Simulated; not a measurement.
A thermal frame of free sheet of monolayer 1H MoTe2, cell Te32Mo16, with vacuum along z, from MD with PBE, large-core Te at 900 K. Method: r2SCAN (plane waves, PAW).

```json
{
  "plane_wave_cutoff": "500 eV",
  "k-points": "Γ only",
  "Fermi-Dirac width": "0.078 eV",
  "spin": "not polarised; no spin-orbit coupling"
}
```

A check of the k-sampling: on the last frame of the same run a denser mesh moved the PBE, large-core Te forces by 0.023 eV/Å rms and the free energy by 15 meV/atom.

```xyz
48
Lattice="14.2205 0.0000 0.0000 -7.1102 12.3153 0.0000 0.0000 0.0000 16.6158" Properties=species:S:1:pos:R:3:forces:R:3 pbc="T T T"
Mo    0.2447    2.3049    8.4778   2.047   1.662   0.021
Te    2.2526    1.5024   10.4049  -0.959  -1.082  -0.867
Te    2.3374    1.1986    6.8656  -0.848   1.654  -0.863
Mo   -1.2807    5.3733    8.4203  -1.616   0.120  -0.698
Te    0.3239    4.5953   10.3413  -0.097  -2.468   0.186
Te    0.3102    4.4072    6.5167   0.163  -1.221   0.272
Mo   -3.3378    8.4012    8.5695   1.397  -0.134   0.580
Te   -1.4256    7.2051   10.3655  -0.314   1.738  -0.724
Te   -1.3422    7.5865    6.6392  -0.867  -1.039   0.724
Mo   -4.9021   11.6211    8.5638  -0.958  -1.494   1.894
Te   -3.3617   10.4297   10.4352   1.137   0.007  -0.500
Te   -3.3408   10.4482    6.7086   1.215  -0.103   1.103
Mo    4.1213    2.2630    8.6307  -0.392   0.520  -0.558
Te    5.6536    1.1754   10.5477   0.226  -0.850  -0.148
Te    5.8200    0.9183    6.7495  -0.346   1.216   1.182
Mo    2.0789    5.0714    8.4560   0.943   0.151  -0.801
Te    3.6980    4.4250   10.4897   1.269  -1.197  -0.462
Te    3.9353    4.1808    6.6177   0.469   0.104   1.299
Mo    0.4199    8.2435    8.5316  -1.151   1.791   0.451
Te    2.1804    7.1598   10.0867   1.004   1.096   1.427
Te    2.3407    7.2201    6.8797  -0.254   0.816  -1.054
Mo   -1.3306   11.3510    8.6909  -1.337  -0.022   0.714
Te    0.4849   10.2091   10.5890  -0.379   0.246  -1.590
Te    0.3710   10.4205    6.8947   0.799  -0.544  -0.379
Mo    7.4167    2.1071    8.7621  -1.000   0.170  -0.046
Te    9.2113    1.2293   10.5260   0.725  -0.958  -0.194
Te    9.1261    1.4187    6.9611   1.138  -2.018  -0.629
Mo    5.5947    5.3477    8.7519  -0.674  -1.508  -1.593
Te    7.3962    4.1948   10.4595   0.470   0.558   0.351
Te    7.3451    4.1752    7.0762   0.845   0.498  -0.386
Mo    4.1346    8.4602    8.5374  -0.566  -1.156  -0.445
Te    5.6539    7.2621   10.4332   0.498   1.730   0.875
Te    5.8919    7.2210    6.8580  -0.680   0.807  -0.571
Mo    2.1853   11.3612    8.6450  -0.108   1.196   0.539
Te    3.9648   10.2931   10.4057   0.376   1.261   0.004
Te    3.9942   10.5657    6.7260  -0.250  -0.563   0.577
Mo   11.0326    2.1980    8.7043   0.006   0.704  -0.510
Te   12.9869    1.2666   10.3218  -1.118  -0.347   1.238
Te   12.6821    1.2265    6.8281   0.325   0.042  -0.766
Mo    9.3486    5.2447    8.7556  -1.393   1.027  -1.775
Te   11.2206    4.3548   10.3244   0.051  -0.607   0.587
Te   10.9742    4.2075    6.7036   0.281   0.430   1.340
Mo    7.4698    8.4458    8.6326   0.626  -0.382  -0.141
Te    9.1064    7.3855   10.5105   0.813  -0.228  -0.717
Te    9.2974    7.3143    6.7549  -0.768  -0.382   0.975
Mo    5.7550   11.5381    8.5829  -0.298  -0.881   0.423
Te    7.4990   10.5282   10.5079   0.053   0.143  -1.246
Te    7.5714   10.5827    6.7370  -0.501  -0.502   0.901
```

The free energy on this k-sampling (the code's own zero, frozen cores included) is -303324.6 eV, the rms force component comes out as 0.912 eV/Å and the largest force is 2.64 eV/Å on atom 1. The Kohn-Sham gap at the supercell's Γ point is 1.16 eV.
